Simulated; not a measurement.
Base system: BN in the zinc blende structure (space group F-43m, No. 216; a = 3.606 Å). Axes: x, y, z lie along the cube axes.

Computed with Kohn–Sham DFT with the PBEsol functional, run with PAW and 420 eV plane waves, no spin-orbit coupling.

Before the change:

Valence-band top at Γ: 0.00, 0.00, 0.00 eV
Band gap: 4.30 eV
Smallest direct gap: 8.81 eV

The change: tensile biaxial strain of 0.42 % in the plane normal to [111], as in epitaxy on a mismatched substrate; the out-of-plane cell vector and the atoms relax.

### Question
What happens to the valence-band top at Γ, band gap, hole mass and smallest direct gap?

### Answer
The valence-band top at Γ (three highest levels, from the VBM) goes from 0.00, 0.00, 0.00 eV to 0.00, -0.03, -0.03 eV; the band gap drops by 0.03 eV (4.30 eV → 4.27 eV); the hole mass comes out as 0.24 mₑ along the [111] normal, 1.2 mₑ in the strained plane (at Γ, highest valence band); the smallest direct gap drops by 0.10 eV, from 8.81 eV to 8.71 eV.

Effective masses come from finite differences of ±0.01 Å⁻¹. Whether these cells are dynamically stable was not tested.
